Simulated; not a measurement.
Base system: B in the diamond structure (space group Fd-3m, No. 227; a = 4.033 Å; a hypothetical phase, not in the database extracts checked; relaxed with 0.1 eV smearing). Axes: x, y, z lie along the cube axes.

The change: uniaxial stress, 1 GPa tension along z, with the cell and atoms free to relax against it.

Levels (PAW): PBEsol (420 eV, no spin-orbit coupling); r2SCAN (500 eV, no spin-orbit coupling).

The geometry is relaxed with PBEsol.

- PBEsol pressure: -0.3 GPa

### Question
How does going to r2SCAN change the pressure?

### Answer
The pressure grows by 3.66 GPa to 3.3 GPa.

Single points use the geometry relaxed with PBEsol. Their cutoffs differ, which shifts pressures a little. Load acts through the strain it causes; cell and atoms are relaxed under it. Stability under load was not tested beyond the relaxation. Under uniaxial stress, 1 GPa tension along z the cell changed shape so far that it is another structure.
